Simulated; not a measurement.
CO on monolayer 1H WS2, one in a 3x3 cell, energies for each (79.2 Å²). Energies are against CO(g), without zero-point or thermal terms; each row is named by its start.

Host crystal: monolayer 1H WS2, with a band gap (PBE, scalar-relativistic without spin-orbit coupling).

Level of theory: PBE with D3(BJ) dispersion (plane waves to 420 eV, PAW).

Model: 29-atom slab, 2x2x1 mesh, Fermi-Dirac 0.01 eV, dipole correction, 1 atoms held, the rest relaxed; each run with such symmetry as its start has; no spin, no spin-orbit, no U.

A negative adsorption energy means that the adsorbate is more stable on the surface than in its reference. Starts that drift may end in the same place. Heights count from the host atoms within 0.3 Å of the top one.

```csv
starting site,E_ads (eV),height (Å),nearest host atom (Å),bonded to,change of the vacuum step (eV),lateral drift (Å)
top S,-0.13,3.10,S 3.52,none within bonding distance,-0.05,1.7
over W at depth 1.6 Å,-0.15,2.96,S 3.38,none within bonding distance,-0.02,0.5
hollow S-S-S,-0.15,3.03,S 3.43,none within bonding distance,-0.01,0.9
bridge S-S (span 3.2 Å),-0.15,3.04,S 3.43,none within bonding distance,-0.01,0.1
```
